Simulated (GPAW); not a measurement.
Band structure of ZrSe2 (P-3m1, 3 atoms in the cell).

```yaml
crystal:
  lattice:
    - [3.74293, 0.00000, 0.00000]
    - [-1.87146, 3.24147, 0.00000]
    - [0.00000, 0.00000, 6.28535]
  atoms:
    - { symbol: Zr, position: [0.00000, 0.00000, 0.00000] }
    - { symbol: Se, position: [0.66667, 0.33333, 0.75588] }
    - { symbol: Se, position: [0.33333, 0.66667, 0.24412] }
```

Level of theory: PBE, GPAW PAW datasets PBE (gpaw-data 1.0.1) (plane waves; GPAW).

Settings: mode = pw; ecut = 550 eV; xc = PBE; kpts = 8 8 4; mesh shift (steps) = 0 0 0; occupations.name = fermi-dirac; occupations.width = 0.05 eV; nbands = -8; convergence.density = 1e-05 e/electron; convergence.bands = -6; symmetry.symmorphic = false; symmetry.tolerance = 0.0005; maxiter = 120; bandpath_npoints = 40.

The starting cell comes from a database of computed structures (which also holds hypothetical and non-ambient phases and stackings), without a prior relaxation at this level. Its lattice was rescaled by a random factor within 2.5 % of one.

Question: Predict the gap along the standard path and the places of the band edges.

Answer: The gap along the path is 0.35 eV, from Γ to L; the smallest direct gap on it is 1.09 eV.

Levels in eV from the top of the valence band on the SCF mesh, bands 9 to 16:
```csv
point,9,10,11,12,13,14,15,16
Γ,-2.78,-0.15,0.00,0.00,1.09,1.09,1.61,4.58
M,-2.75,-2.58,-2.09,-1.30,0.58,2.66,3.05,5.07
K,-3.66,-2.35,-2.35,-1.82,1.79,2.72,2.72,4.28
A,-2.74,-2.05,-0.13,-0.13,1.06,1.06,2.08,4.92
L,-2.71,-2.63,-1.07,-1.05,0.35,2.66,3.03,4.76
H,-3.47,-2.34,-2.08,-2.08,1.84,2.32,2.32,5.03
```
